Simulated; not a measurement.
A zone-centre phonon calculation of Hf2Ge (I4/mcm, 6 atoms in the cell) with the program.

Method: LDA (PW92), default PAW files made with PBE (plane waves).

```
Hf2Ge
1.0
   -3.28040     3.28040     2.63854
    3.28040    -3.28040     2.63854
    3.28040     3.28040    -2.63854
Hf Ge
4 2
Direct
  0.34424   0.15576   0.50000
  0.65576   0.84424   0.50000
  0.15576   0.65576   0.81152
  0.84424   0.34424   0.18848
  0.25000   0.25000   0.00000
  0.75000   0.75000   0.00000
```

Reference input (self-consistent single point, DFT, LDA (PW92), plane waves, default PAW files made with PBE): basis.ecutwfc = 420 eV; kpoints.mp_grid.grid = 7 7 7; hamiltonian.xc = lda; hamiltonian.pseudopotentials = {kind: paw} (the program's default PAW files); scf.occupations.method = fermi_dirac; scf.occupations.width = 0.1 eV. This run's input differs from it in these lines:

Input:
```diff
@@ -14,3 +14,3 @@
 basis:
-  ecutwfc: 420.0
+  ecutwfc: 210.0
 kpoints:
@@ -22,6 +22,4 @@
   occupations: { method: fermi_dirac, width: 0.1 }
-output:
-  forces: true
-  eigenvalues: true
-  stress: true
+phonons:
+  method: dfpt
```

Output, abridged:

```
SCF iter   1: F=—  HF=-70321.924605 eV  |F-HF|=—  |Δ(HF+E_count)|=         —  Δρ=4.43e-2  dr2=1.01e0  ethr=1.77e-3  ⟨swp⟩=3.8  Hψ=37739  notcnv=0  defer=1
all-band conjugate gradients solve this SCF's bands
preconditioner: auto → Kerker (q_TF=auto, 2.798 Å⁻¹)
SCF iter   2: F=—  HF=-70315.670838 eV  |F-HF|=—  |Δ(HF+E_count)|=    6.25e0  Δρ=1.03e-2  dr2=1.09e-1  ethr=7.69e-4  ⟨swp⟩=2.0  Hψ=28967  notcnv=0  defer=617
   [... lines left out ...]
SCF iter   8: F=—  HF=-70315.100850 eV  |F-HF|=—  |Δ(HF+E_count)|=   9.33e-7  Δρ=8.83e-6  dr2=1.39e-7  ethr=2.53e-9  ⟨swp⟩=2.0  Hψ=22887  notcnv=0  defer=617
SCF iter   9: F=—  HF=-70315.100850 eV  |F-HF|=—  |Δ(HF+E_count)|=   3.98e-8  Δρ=1.37e-6  dr2=2.01e-9  ethr=1.05e-10  ⟨swp⟩=2.0  Hψ=15242  notcnv=0  defer=617
SCF iter  10: F=—  HF=-70315.100850 eV  |F-HF|=—  |Δ(HF+E_count)|=  3.49e-10  Δρ=1.97e-7  dr2=3.07e-11  ethr=1.53e-12  ⟨swp⟩=2.0  Hψ=15244  notcnv=0  defer=617
SCF iter  11: F=-70315.100850 eV  HF=-70315.100850 eV  |F-HF|=1.46e-11  |Δ(HF+E_count)|=  2.91e-11  Δρ=3.32e-8  dr2=1.03e-12  ethr=1.00e-12  ⟨swp⟩=8.0  Hψ=53932  notcnv=0
SCF 1 converged in 11 iterations: F = -70315.100850 eV  dr2 = 1.03e-12
DFPT response loops at Γ: preconditioner auto → Kerker (q_TF=auto, 2.798 Å⁻¹) (partly filled bands, converged f_vac=0.000) …
the response loops of the zone centre start from zero, take more passes and end by a threshold …
Free energy (F): -70315.100850 eV
Internal energy: -70315.009919 eV  (E = F + TS)
E sigma→0 (E₀):  -70315.055385 eV
Entropy (-TS):   -0.090930 eV (-15.155 meV/atom)
Fermi energy:    18.645694 eV
   [... lines left out ...]
  ASR residual: 2.783e-4 → 0.000e0 eV/Å²; symmetrization residual: 3.870e-5 eV/Å²
  ASR residual per site (eV/Å²): 2.78e-4 2.78e-4 2.78e-4 2.78e-4 4.05e-5 4.05e-5
  Γ frequencies (cm⁻¹): 0.00 0.00 0.00 71.74 106.30 106.30 107.58 107.58 132.14 133.94 136.95 142.06 172.67 197.78 197.78 217.14 217.14 297.64
  non-analytic LO–TO correction: not included (Born effective charges unavailable; polar crystals: no LO–TO splitting at Γ)
```

The run converged in 11 iterations. 

Summary of the result:
* **Free energy E − TS (on the zero of these files)**: -70315.1008 eV
* **Fermi level (on the code's own zero)**: 18.65 eV
* **Zone-centre frequencies (cm⁻¹; negative means imaginary)**: 0, 0, 0, 72, 106, 106, 108, 108, 132, 134, 137, 142, 173, 198, 198, 217, 217, 298

The starting cell comes from a database of computed structures (which also holds hypothetical and non-ambient phases and stackings), without a prior relaxation at this level. Its lattice was rescaled by up to half a per cent. The cutoff of 210 eV lies far below the default of 420 eV, and the run is not converged in it: at 420 eV the free energy is -70343.18 eV. The frequencies show what this low cutoff gives and are not reliable values for the crystal.

Cost on one core of a shared machine: roughly 10 min.
